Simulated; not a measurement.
By hand: reaction energy

This concerns the reaction energy. Reaction: Cs (bcc) + 3 Cs(TiS2)4 (P-3m1) → 4 Cs(TiS2)3 (P-31m). Negative: the products are lower in energy.

Cs(TiS2)3 (P-31m), 10 atoms in the cell; this is a structure built by hand that this text hasn't matched to a measured one; metallic (partly filled levels) with PBE; spin state with PBE: run without spin. Conventional cell: a = 5.948 Å, b = 5.948 Å, c = 8.724 Å, α = 90.00°, β = 90.00°, γ = 120.00°.

Cs(TiS2)4 (P-3m1), 13 atoms in the cell; this is a structure built by hand that this text hasn't matched to a measured one; metallic (partly filled levels) with PBE; spin state with PBE: run without spin. Conventional cell: a = b = 6.849 Å, c = 8.836 Å, α = β = 90.00°, γ = 120.00°.

The program with PAW potentials; structures come from PBE relaxations, nuclei static, no net charge. The program runs with its default PAW set. Other levels take these structures, unless marked own geometry. The lattices are those relaxed with PBE, so at other levels the solids can be strained, which adds to the spread. A dispersion term (D3(BJ), or D4 for r2SCAN) was computed beside these levels and is taken off wherever the name lacks it. Spin-orbit coupling is left out.

Total energies of the cells in eV, at zero smearing width. They compare only within one column; the weights balance every element.

| cell | atoms | weight | r2SCAN | r2SCAN (own geometry) |
|---|---|---|---|---|
| Cs(TiS2)3 (P-31m) | 10 | +4 | -18650.36911 | -18650.37507 |
| Cs (bcc) | 1 | −1 | -5685.92245 | -5685.92473 |
| Cs(TiS2)4 (P-3m1) | 13 | −3 | -22970.95978 | -22970.96910 |

r2SCAN: 4 × (-18650.36911) − (-5685.92245) − 3 × (-22970.95978) = -2.675 eV.

r2SCAN (own geometry): 4 × (-18650.37507) − (-5685.92473) − 3 × (-22970.96910) = -2.668 eV.

What follows from the r2SCAN value: Per mole of the reaction as written, -2.675 eV × 96.485 = -258.1 kJ.
